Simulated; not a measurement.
```xyz
24
Lattice="3.9412 0.0000 0.0000 0.0000 3.9412 0.0000 0.0000 0.0000 33.0236" Properties=species:S:1:pos:R:3 pbc="T T T"
Sc     0.0000     0.0000     0.0864
As     1.9706     1.9706     0.0073
Sc     1.9706     1.9706     2.7542
As     0.0000     0.0000     2.7720
Sc     0.0000     0.0000     5.5005
As     1.9706     1.9706     5.4874
Sc     1.9706     1.9706     8.2162
As     0.0000     0.0000     8.2293
Sc     0.0000     0.0000    10.9625
As     1.9706     1.9706    10.9447
Sc     1.9706     1.9706    13.6303
As     0.0000     0.0000    13.7094
Li     0.0000     0.0000    16.3891
Br     1.9706     1.9706    16.5354
Li     1.9706     1.9706    19.3275
Br     0.0000     0.0000    19.2652
Li     0.0000     0.0000    21.9836
Br     1.9706     1.9706    22.0107
Li     1.9706     1.9706    24.7567
Br     0.0000     0.0000    24.7296
Li     0.0000     0.0000    27.4128
Br     1.9706     1.9706    27.4752
Li     1.9706     1.9706    30.3512
Br     0.0000     0.0000    30.2049
```

Method: PBE (plane waves to 420 eV, PAW). Spin–orbit coupling is left out. Its k-point mesh 9×9×1, Fermi–Dirac width 0.05 eV.

### Question
This cell holds two materials in layers. Name them, and say how far the bulk of each, held on this in-plane lattice and relaxed along the normal, is strained from its own free lattice.

### Answer
A (001) superlattice of 6 layers of ScAs and 6 of LiBr (both in the rock salt type), in-plane lattice that of BaO; the cell holds Sc6As6Li6Br6.
The strain of bulk ScAs held on this lattice, in plane and along the normal is +1.64 %, then -0.57 %. The strain of bulk LiBr held on this lattice, in plane and along the normal is +1.16 %, then -0.93 %.
